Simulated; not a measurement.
**Point defect Si vacancy + Bi on the Si site in silicon**

Calculation: PBE, PAW (plane waves to 420 eV). Cell: 64 sites, 2×2×2; final energies on a 2×2×2 shifted mesh. Sites at the start: the Si site; Si 2.37 Å away. Charged cells carry a point-charge image correction with potential alignment at far atoms. Dielectric constants: PBE linear response of the host. Host gap at this level: 0.61 eV. Finite-size and sampling errors can reach tenths of an eV here. The semilocal functional narrows the gap, so deep levels can fall outside it. Spin–orbit coupling is left out, which matters for these heavy elements. Each state is the lowest found from its start.

Formation energies E_f are given with the Fermi level at the valence-band maximum. Chemical conditions: host crystal and elements as references (Δμ(Si) = 0.00 eV, Δμ(Bi) = 0.00 eV; Bi taken from its element, since no compound that bounds it was computed at this level; only phases computed here count, gases as isolated molecules at 0 K). Reference phases: Bi: rhombohedral Bi, Si: silicon.

```json
[
 {"charge": "+1", "moment (μB)": "not spin-polarised", "point group": "D3d", "largest move off a lattice site (Å)": "1.18", "image correction with alignment (eV)": "0.11", "E_f, host crystal and elements as references (eV)": "2.98", "above the lowest spin state (eV)": "0.00"},
 {"charge": "0†", "moment (μB)": "fractional", "point group": "–", "largest move off a lattice site (Å)": "0.99", "image correction with alignment (eV)": "0.00", "E_f, host crystal and elements as references (eV)": "3.17", "above the lowest spin state (eV)": "0.00"},
 {"charge": "0†", "moment (μB)": "fractional", "point group": "–", "largest move off a lattice site (Å)": "0.99", "image correction with alignment (eV)": "0.00", "E_f, host crystal and elements as references (eV)": "3.17", "above the lowest spin state (eV)": "0.00"},
 {"charge": "−1†", "moment (μB)": "fractional", "point group": "–", "largest move off a lattice site (Å)": "1.01", "image correction with alignment (eV)": "0.09", "E_f, host crystal and elements as references (eV)": "–", "above the lowest spin state (eV)": "0.00"},
 {"charge": "−1†", "moment (μB)": "not spin-polarised", "point group": "–", "largest move off a lattice site (Å)": "1.03", "image correction with alignment (eV)": "0.10", "E_f, host crystal and elements as references (eV)": "–", "above the lowest spin state (eV)": "0.00"},
 {"charge": "−2†", "moment (μB)": "fractional", "point group": "–", "largest move off a lattice site (Å)": "1.19", "image correction with alignment (eV)": "0.40", "E_f, host crystal and elements as references (eV)": "–", "above the lowest spin state (eV)": "0.00"}
]
```

† Not settled in this cell, so no level is given: charge 0: fractional moment, a level filled in part, carriers not clearly localised; charge −1: fractional moment, a level filled in part, carriers not clearly localised; charge −2: fractional moment, a level filled in part, carriers not clearly localised, level within 0.1 eV of a band edge or past it.

Point groups are those of the whole cell at tolerances of 0.03 and 0.1 Å ("near" where only the looser one holds); none is given for unsettled states.

Starting moments that weren't kept: charge 0 began with 3 μB and ended with 0.5; charge −1 began with 2 μB and ended with 0.4; charge −2 began with 1 μB and ended with 0.5.

Flagged in the runs: a strain field that reaches the edge of the cell.

All states together cost roughly 2.0 core-hours.
